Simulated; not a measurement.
The parent structure is a hypothetical polymorph of BN, with every atom fourfold coordinated (space group P6_422, No. 181; a = 2.5952 Å, c = 5.7967 Å). Axes: x lies along a and z along c of the hexagonal cell.

One thing is altered: uniaxial strain ε_yy = −0.96 %, all other strain components held at zero; the atoms relax in the strained cell.

Levels (PAW): PBEsol (420 eV, no spin-orbit coupling); r2SCAN (500 eV, no spin-orbit coupling); HSE06 (420 eV, without spin-orbit coupling).

At the geometry relaxed with PBEsol, these levels gave the following band gaps, in shuffled order: (a) 4.20 eV, (b) 4.98 eV, (c) 3.56 eV.

Problem. Match each gap to its level.

Solution. (a) r2SCAN; (b) HSE06; (c) PBEsol.

Higher levels are single points at the geometry relaxed with the first level. The hybrid gap comes from the SCF mesh plus the semilocal run's edge points and a few special points and is an upper bound. Relaxations keep the symmetry of their start, so a distortion to a lower symmetry or another phase is not found. The base started in P3_121 and relaxed to P6_422 at this level.
